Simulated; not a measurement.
This concerns the energy change on adding 2 H to slab B from H2 (gas). Reaction: cell B + H2 (gas) → cell A. The sign is products less reactants.

Cell A: a slab of Co (hcp, P6₃/mmc) cut along (0001), 9 atoms, hexagonal cell of 2.49 Å (5.4 Å²), symmetry P-6m2, 13.9 Å thick under 16 Å of vacuum, in-plane vectors held at the crystal's; planes from bottom to top: H | Co × 7 | H; added, foreign or displaced atoms, above the top plane and below the bottom plane: two times H bound to 3 Co at 1.70 Å; against B it holds 2 H more, on a cell with one atom a plane; spin state with PBE: parallel moments, net moment 10.6 μB a cell, k-point mesh 21×21×1.
```xyz
9
Lattice="2.4933 0.0000 0.0000 1.2467 2.1593 0.0000 0.0000 0.0000 29.4404" Properties=species:S:1:pos:R:3 pbc="T T T"
Co     0.0000     0.0000     8.6829
Co     2.4933     1.4395    10.6847
Co     0.0000     0.0000    12.7037
Co     2.4933     1.4395    14.7202
Co     0.0000     0.0000    16.7366
Co     2.4933     1.4395    18.7557
Co     0.0000     0.0000    20.7575
H      1.2467     0.7198    21.6609
H      1.2467     0.7198     7.7794
```

Cell B: a slab of Co (hcp, P6₃/mmc) cut along (0001), 7 atoms, hexagonal cell of 2.49 Å (5.4 Å²), symmetry P-6m2, 12.0 Å thick under 16 Å of vacuum, in-plane vectors held at the crystal's; planes from bottom to top: Co × 7; all atoms within 0.5 Å of the crystal's sites, so no reconstruction; spin state with PBE: parallel moments, net moment 11.5 μB a cell, k-point mesh 21×21×1.
```xyz
7
Lattice="2.4933 0.0000 0.0000 1.2467 2.1593 0.0000 0.0000 0.0000 28.0838" Properties=species:S:1:pos:R:3 pbc="T T T"
Co     0.0000     0.0000     8.0291
Co     2.4933     1.4395     9.9889
Co     0.0000     0.0000    12.0307
Co     2.4933     1.4395    14.0419
Co     0.0000     0.0000    16.0532
Co     2.4933     1.4395    18.0949
Co     0.0000     0.0000    20.0547
```

Reference: an isolated H2 molecule (singlet) in a box of 11 × 11 × 13 Å.

Computed with an electronic-structure code (plane waves, PAW), the program's default PAW set, cutoff 420 eV. The structures are at rest with PBE, within the held lattices. Neutral cells; Fermi-Dirac smearing of at most 0.10 eV in the solids, energies taken to zero width. A dispersion term (D3(BJ), or D4 for r2SCAN) was computed beside these levels and is taken off wherever the name lacks it. No zero-point or thermal terms. The structures are the rest points that the relaxations reached, not proven lowest. Spin states are those reached from the starting moments, not proven ground states. No correction for cell size. Cell A has symmetry P-6m2 and got no random move, so less symmetric positions, which may lie lower, weren't tried.

### Question
Predict the value from PBE.

### Answer
-0.99 eV, for cell B + H2 (gas) → cell A.

The program is a quantum-chemistry and plane-wave code.
